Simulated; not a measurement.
A computed series for Ag: response to strain

The parent structure is Ag in the fcc (Cu type) structure (space group Fm-3m, No. 225; relaxed with 0.1 eV smearing).

```
Ag
1.0
    0.00000     2.07416     2.07416
    2.07416     0.00000     2.07416
    2.07416     2.07416     0.00000
Ag
1
Direct
  0.00000   0.00000   0.00000
```

Cartesian axes are those of the cell as printed.

Strains are applied to the cell and any free atomic positions relax.

Level of theory: PBE, no spin-orbit coupling.

Notes on the quantities. pressure: mean of the normal stresses, compression positive; energy relative to the base: free energy F.

| case | pressure | energy relative to the base | volume per atom |
|---|---|---|---|
| base | 0.0 GPa | 0 meV/atom | 17.85 Å³ |
| uniaxial strain ε_zz = −3.00 % | 3.0 GPa | +5.9 meV/atom | 17.31 Å³ |
| uniaxial strain ε_zz = −2.00 % | 2.0 GPa | +2.5 meV/atom | 17.49 Å³ |
| uniaxial strain ε_zz = −1.50 % | 1.4 GPa | +1.4 meV/atom | 17.58 Å³ |
| uniaxial strain ε_zz = −1.00 % | 0.9 GPa | +0.6 meV/atom | 17.67 Å³ |
| uniaxial strain ε_zz = +0.50 % | -0.4 GPa | +0.2 meV/atom | 17.94 Å³ |
| uniaxial strain ε_zz = +1.00 % | -0.9 GPa | +0.6 meV/atom | 18.03 Å³ |
| uniaxial strain ε_zz = +2.00 % | -1.7 GPa | +2.3 meV/atom | 18.20 Å³ |
| uniaxial strain ε_zz = +2.50 % | -2.1 GPa | +3.6 meV/atom | 18.29 Å³ |
| uniaxial strain ε_zz = +3.00 % | -2.4 GPa | +5.2 meV/atom | 18.38 Å³ |

Stability against distortions was not tested.
